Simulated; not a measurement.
We consider SiS₂ (I-42d, No. 122, 6 atoms in the cell; start COD 1528804; the formula has other measured phases), described by r²SCAN0 (plane waves, PAW).

Run with plane-wave cutoff 520 eV, 6×6×6 k mesh, Fermi–Dirac smearing 0.01 eV, scalar-relativistic PAW data made under PBE.

Cell (measured lattice):

```
CELL_PARAMETERS angstrom
     -2.71000     2.71000     4.35900
      2.71000    -2.71000     4.35900
      2.71000     2.71000    -4.35900
ATOMIC_POSITIONS crystal
  S  0.37500 0.35220 0.47720
  S  0.64780 0.12500 0.02280
  S  0.87500 0.89780 0.52280
  S  0.10220 0.62500 0.97720
  Si 0.00000 0.00000 0.00000
  Si 0.75000 0.25000 0.50000
```

Question: Give the computed band gap and smallest direct gap on the k points sampled.

Answer: 
band gap: 4.87 eV (indirect)
smallest direct gap on the k points sampled: 4.98 eV

Note: cell and atoms aren't relaxed at this level (largest force component 0.19 eV/Å, pressure 0.2 GPa).

It cost around 7 core-minutes (rough) of CPU time.

The program is a first-principles code.
